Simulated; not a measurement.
What pressure 7.5 GPa does to InMo3Se3

Start from InMo$_{3}$Se$_{3}$ (space group P6_3/m, No. 176; a = 8.768 Å, c = 4.477 Å; a cell from a computed database, its experimental status unchecked).

Modification: cell and atoms relaxed at a pressure of 7.5 GPa.

Method: Kohn–Sham DFT with the PBEsol functional, run with PAW and 420 eV plane waves, scalar-relativistic without spin-orbit coupling. k-mesh 5×5×9 (Γ-centred); smearing 0.05 eV (Fermi–Dirac).

| quantity | base | changed | shift |
|---|---|---|---|
| volume per atom | 21.29 Å³ | 17.95 Å³ | -3.34 Å³ |
| lattice parameter a | 876.8 pm | 803.4 pm | -73.46 pm |
| c/a ratio | 0.511 | 0.560 | +0.049 |
| enthalpy H = E + PV relative to the base's energy | – | +0.91 eV/atom | – |
| band gap | zero | zero | – |

Final structure:

```
InMo3Se3
1.0
    8.03386     0.00000     0.00000
   -4.01693     6.95753     0.00000
    0.00000     0.00000     4.49521
In Mo Se
2 6 6
Direct
  0.33333   0.66667   0.25000
  0.66667   0.33333   0.75000
  0.16318   0.95238   0.25000
  0.83682   0.04762   0.75000
  0.21080   0.16318   0.75000
  0.78920   0.83682   0.25000
  0.04762   0.21080   0.25000
  0.95238   0.78920   0.75000
  0.90956   0.59587   0.25000
  0.09044   0.40413   0.75000
  0.31369   0.90956   0.75000
  0.68631   0.09044   0.25000
  0.40413   0.31369   0.25000
  0.59587   0.68631   0.75000
```

Cost of the whole job for the changed cell (relaxation, final SCF and bands): around 7 core-minutes (rough).

Load acts through the strain it causes; cell and atoms are relaxed under it. No phonon test of stability was made. No other phases were tried under pressure. The final runs are not spin-polarised. A zero or small gap of InMo3Se3 can be the functional's error rather than a property of the material.
